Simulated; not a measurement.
Relaxation of the outer planes of the (0001) surface of MgB2 in its 1x1 cell (cut with top plane Mg, bottom plane Mg), outermost plane spacing 1.76 Å in the ideal cut (one of several cuts of this face), with 1 Mg a cell over the bulk's ratio.

Computed with PBE (plane waves to 420 eV, PAW).

Slab: 10 atoms, B6Mg4, 10.6 Å thick at the start; k 14x14x1, smearing 0.1 eV, dipole-corrected; all atoms relaxed; start symmetry kept, larger cells not searched; no spin, no spin-orbit, no U.

```csv
plane,atoms,bulk spacing to the next (Å),relaxed spacing (Å),change (%),rumpling (Å)
1,Mg,1.760,___,___,0.00
2,2 B,1.760,1.778,1.0,0.00
```

Question: Fill in the missing entries.

Answer: 
- 1, relaxed spacing (Å): 1.698
- 1, change (%): -3.6
